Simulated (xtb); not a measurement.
xtb 6.7.1, GFN2-xTB: Zn(acac)(fmdH)(dme) (CC1=CC(C)=[O]->[Zn]23([NH]C=[NH]->2)([O]1)<-[O](C)CC[O]->3C), 37 atoms. The geometry is a generated start, not checked to be a minimum at this level.

```json
{
 "run_flags": "--grad",
 "method": "GFN2-xTB",
 "--acc": "1 (default)",
 "--etemp (K)": "300 (default)",
 "basis_functions": "88",
 "valence_electrons": "96"
}
```

Charge 0 and multiplicity 1 are set for this test and not shown to be the ground state.

One run each on 1 thread. Values of broydamp tried: 0.02, 0.05, 0.1, 0.2, 0.4 (default), 0.6, 0.8, 1.

Problem. Predict the course of the SCC iterations along this series.

Solution. Fewest SCC iterations, within one of each other: 0.2 with 13, 0.4 (default) with 12, 0.6 with 12, 0.8 with 13. The count rises to 19 at 0.02. All converge to one solution.

| broydamp | SCC iterations | end |
|---|---|---|
| 0.02 | 19 | same solution |
| 0.05 | 17 | same solution |
| 0.1 | 15 | same solution |
| 0.2 | 13 | same solution |
| 0.4 (default) | 12 | same solution |
| 0.6 | 12 | same solution |
| 0.8 | 13 | same solution |
| 1 | 14 | same solution |
